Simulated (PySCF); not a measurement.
PySCF 2.14.0, HF/def2-tzvp: Ga(H)2(OH)(AsH3) ([AsH3].[OH][GaH2]), 9 atoms. The geometry is a generated start, not checked to be a minimum at this level.

- task: energy
- method: hf
- basis: def2-tzvp
- mol.max_memory: 7000 MB
- mf.init_guess: minao (default)
- mf.DIIS: CDIIS (default)
- mf.diis_space: 8 (default)
- mf.conv_tol: 1e-09 (default)
- basis functions (reference run): 163

```xyz
9

Ga    -0.9267     0.0029     1.1751
H     -0.3879    -1.0187     2.1847
H     -2.2596    -0.1363     0.4066
O     -0.2246     1.5362     1.3699
H     -0.1379     2.4843     1.3957
As     0.6457    -0.8066    -1.0818
H      2.0177    -1.3460    -1.3628
H      1.0607     0.5140    -1.6347
H      0.2125    -1.2300    -2.4527
```
Charge 0, spin multiplicity 1.

The reference run uses exact four-centre integrals. Single runs; times are not shown.

Measured:

| setting | energy against the reference |
|---|---|
| COSX exchange (sgx_fit, pjs) with fitted J, mf.with_df.grids_level_i = 1, mf.with_df.grids_level_f = 4 | −0.31 meV/atom |
| COSX exchange (sgx_fit, pjs) with fitted J, mf.with_df.grids_level_i = 1, mf.with_df.grids_level_f = 3 | −0.29 meV/atom |
| COSX exchange (sgx_fit, pjs) with fitted J, mf.with_df.grids_level_i = 1, mf.with_df.grids_level_f = 2 (default) | −0.011 meV/atom |

Question: How far does the result lie from the reference with COSX exchange (sgx_fit, pjs) with fitted J, mf.with_df.grids_level_i = 1, mf.with_df.grids_level_f = 1?

Answer: energy against the reference: −2.4 meV/atom. Total energies are compared; such shifts often cancel in part in energy differences. sgx_fit (COSX, pjs=True) fits J as well, so its difference is the sum of the grid's shift in exchange and the fit's in Coulomb.
